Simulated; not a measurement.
## How the equilibrium lattice constant a of CsCl-type AlIr (structure not from a measured cell) moves with the method

No measured value is used here.

```json
[
 {"level (code)": "LDA", "value (Å)": "2.970"},
 {"level (code)": "PBE", "value (Å)": "3.016"},
 {"level (code)": "PBEsol", "value (Å)": "2.990"},
 {"level (code)": "r²SCAN", "value (Å)": "?"}
]
```

Problem. What belongs in the gaps?

Solution. 
- r²SCAN, value (Å): 2.993

Density-functional levels without +SOC have no spin–orbit coupling. LDA, PBE, PBEsol, r²SCAN: the relaxation could not lower the start's symmetry, so the cell can be a saddle point above a distorted one. The program's density-functional and Hartree–Fock values are scalar-relativistic unless marked +SOC, with PAW data made under PBE.
